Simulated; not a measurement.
The complex Cu vacancy + Re on the Cu site in fcc Cu (the Cu site; Cu 2.57 Å away) and its isolated parts, neutral cells.

Method: PBE, PAW (plane waves to 420 eV). Set-up: 32-site cell; 6×6×6 shifted k-points; no spin–orbit coupling; no Hubbard U; no starting moments; not converged in cell size; the relaxation kept the symmetry of the starting site.

| defect | charge | E_f, elements as references (eV) |
|---|---|---|
| Cu vacancy | 0 | 1.11 |
| Re on the Cu site | 0 | 1.86 |

**Question.** Is the complex bound, and by how much?

**Answer.** The complex has E_f = 3.13 eV: 1.11 + 1.86 − (3.13) = -0.16 eV. The negative sign means that the pair isn't bound in this cell; larger cells weren't tried, and they may shift so small a value.
